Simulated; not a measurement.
Start of a relaxation of (PbSe)6/(PbTe)6 rock salt (001) superlattice on PbTe +2.0%:

```yaml
crystal:
  lattice:
    - [4.73819, 0.00000, 0.00000]
    - [0.00000, 4.73819, 0.00000]
    - [0.00000, 0.00000, 37.07305]
  atoms:
    - { symbol: Pb, position: [0.00000, 0.00000, 0.00000] }
    - { symbol: Se, position: [0.50000, 0.50000, 0.00000] }
    - { symbol: Pb, position: [0.50000, 0.50000, 0.07932] }
    - { symbol: Se, position: [0.00000, 0.00000, 0.07932] }
    - { symbol: Pb, position: [0.00000, 0.00000, 0.15863] }
    - { symbol: Se, position: [0.50000, 0.50000, 0.15863] }
    - { symbol: Pb, position: [0.50000, 0.50000, 0.23795] }
    - { symbol: Se, position: [0.00000, 0.00000, 0.23795] }
    - { symbol: Pb, position: [0.00000, 0.00000, 0.31726] }
    - { symbol: Se, position: [0.50000, 0.50000, 0.31726] }
    - { symbol: Pb, position: [0.50000, 0.50000, 0.39658] }
    - { symbol: Se, position: [0.00000, 0.00000, 0.39658] }
    - { symbol: Pb, position: [0.00000, 0.00000, 0.47991] }
    - { symbol: Te, position: [0.50000, 0.50000, 0.47991] }
    - { symbol: Pb, position: [0.50000, 0.50000, 0.56726] }
    - { symbol: Te, position: [0.00000, 0.00000, 0.56726] }
    - { symbol: Pb, position: [0.00000, 0.00000, 0.65461] }
    - { symbol: Te, position: [0.50000, 0.50000, 0.65461] }
    - { symbol: Pb, position: [0.50000, 0.50000, 0.74196] }
    - { symbol: Te, position: [0.00000, 0.00000, 0.74196] }
    - { symbol: Pb, position: [0.00000, 0.00000, 0.82932] }
    - { symbol: Te, position: [0.50000, 0.50000, 0.82932] }
    - { symbol: Pb, position: [0.50000, 0.50000, 0.91667] }
    - { symbol: Te, position: [0.00000, 0.00000, 0.91667] }
```

Level of theory: PBE (plane waves to 420 eV, PAW). Scalar-relativistic, without spin–orbit coupling. Its k-point mesh 7×7×1, Fermi–Dirac width 0.01 eV.

Held fixed: cell quantities a, b, angles; free forces relaxed under 0.02 eV/Å.

### Question
What does it relax into, and how much energy is released?

### Answer
The energy falls by 0.308 eV, and the end has space group P4/nmm, which the start had and the run cannot lower.

```yaml
crystal:
  lattice:
    - [4.73819, 0.00000, 0.00000]
    - [0.00000, 4.73819, 0.00000]
    - [0.00000, 0.00000, 38.02688]
  atoms:
    - { symbol: Pb, position: [0.00000, 0.00000, 0.99821] }
    - { symbol: Se, position: [0.50000, 0.50000, 0.99671] }
    - { symbol: Pb, position: [0.50000, 0.50000, 0.07710] }
    - { symbol: Se, position: [0.00000, 0.00000, 0.07780] }
    - { symbol: Pb, position: [0.00000, 0.00000, 0.15843] }
    - { symbol: Se, position: [0.50000, 0.50000, 0.15801] }
    - { symbol: Pb, position: [0.50000, 0.50000, 0.23815] }
    - { symbol: Se, position: [0.00000, 0.00000, 0.23857] }
    - { symbol: Pb, position: [0.00000, 0.00000, 0.31948] }
    - { symbol: Se, position: [0.50000, 0.50000, 0.31878] }
    - { symbol: Pb, position: [0.50000, 0.50000, 0.39837] }
    - { symbol: Se, position: [0.00000, 0.00000, 0.39987] }
    - { symbol: Pb, position: [0.00000, 0.00000, 0.48139] }
    - { symbol: Te, position: [0.50000, 0.50000, 0.48370] }
    - { symbol: Pb, position: [0.50000, 0.50000, 0.56961] }
    - { symbol: Te, position: [0.00000, 0.00000, 0.56853] }
    - { symbol: Pb, position: [0.00000, 0.00000, 0.65476] }
    - { symbol: Te, position: [0.50000, 0.50000, 0.65548] }
    - { symbol: Pb, position: [0.50000, 0.50000, 0.74182] }
    - { symbol: Te, position: [0.00000, 0.00000, 0.74110] }
    - { symbol: Pb, position: [0.00000, 0.00000, 0.82696] }
    - { symbol: Te, position: [0.50000, 0.50000, 0.82805] }
    - { symbol: Pb, position: [0.50000, 0.50000, 0.91518] }
    - { symbol: Te, position: [0.00000, 0.00000, 0.91288] }
```
